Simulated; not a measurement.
zinc blende HgS, (001) cell (HgS held in this type, which need not be the stable form), on its own PBE lattice.

```xyz
4
Lattice="4.2375 0.0000 0.0000 0.0000 4.2375 0.0000 0.0000 0.0000 5.9900" Properties=species:S:1:pos:R:3 pbc="T T T"
Hg     0.0000     0.0000     0.0000
S      2.1187     0.0000     1.4975
Hg     2.1187     2.1187     2.9950
S      0.0000     2.1187     4.4925
```

Levels used, each named beside its values: PBE (plane waves to 420 eV, PAW); PBE with spin-orbit coupling (plane waves to 420 eV, PAW); HSE06 (plane waves to 420 eV, PAW). Geometries and values that name no level are of the first. Values not marked SOC have no spin–orbit coupling. Its k-point mesh 7×7×5, Fermi–Dirac width 0.01 eV. HSE06 ran on meshes of its own (5×5×4); its edges and gaps are taken over the mesh and over extra points off it, mostly where PBE has its edges.

All levels ran on one geometry.

| level | mesh | gap (eV) | valence edge over the mean potential (eV) | conduction edge (eV) |
|---|---|---|---|---|
| PBE | 7×7×5 | under 0.05 | – | – |
| HSE06 | 5×5×4 | ? | ? | ? |
| PBE+SOC | 7×7×5 | under 0.05 | – | – |

Question: Some entries are withheld; supply them.

Answer: 
- HSE06, gap (eV): 0.31
- HSE06, valence edge over the mean potential (eV): 1.42
- HSE06, conduction edge (eV): 1.73
